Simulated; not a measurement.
Take PbSe in the rock salt structure (space group Fm-3m, No. 225; a = 6.102 Å) as the base. Axes: x, y, z lie along the cube axes.

Computed with PBEsol, PAW, 420 eV (spin-orbit coupling left out).

The change: the cell is stretched by 2.00 % along z with no lateral relaxation; the atoms relax in the strained cell.

Problem. Predict the stress tensor and what it implies for the stiffness.

Solution. Stress of the strained cell less that of the base (GPa, compression positive):
```
  -0.23    0.00    0.00
   0.00   -0.23    0.00
   0.00    0.00   -2.42
```

Then −Δσ_ii/ε with ε = 0.0200 gives secant stiffness values (nonlinear terms included at this strain): C33 ≈ 121 GPa.

As a check, the harmonic strain energy −½ V₀ Δσ:ε is 4.3 meV/atom; the computed energy rise is 4.5 meV/atom.

No phonon test of stability was made.
